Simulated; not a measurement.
Pressure series in MoS2

Take MoS₂ (space group P-6m2, No. 187; a = 3.1724 Å, c = 19.2399 Å) as the base. This is a hypothetical three-layer stacking, not the natural 2H or 3R crystal: across one of its three interlayer gaps, sulfur atoms sit directly above sulfur atoms.

Cell and atoms are relaxed at each pressure.

All numbers come from r2SCAN+rVV10 (plane waves to 500 eV, PAW, no spin-orbit coupling).

Candidates:
(a) P = 10 GPa
(b) P = 3 GPa
(c) P = 7.5 GPa
(d) P = 0.3 GPa

Base values:

| Item | Value |
|---|---|
| Band gap | 1.12 eV |

Order them by band gap, lowest first.

(a) P = 10 GPa (0.60 eV), (c) P = 7.5 GPa (0.69 eV), (b) P = 3 GPa (0.90 eV), (d) P = 0.3 GPa (1.09 eV)

Relaxations can't break the symmetry they start with, and stability was not tested.

The program is a quantum-chemistry and plane-wave code.
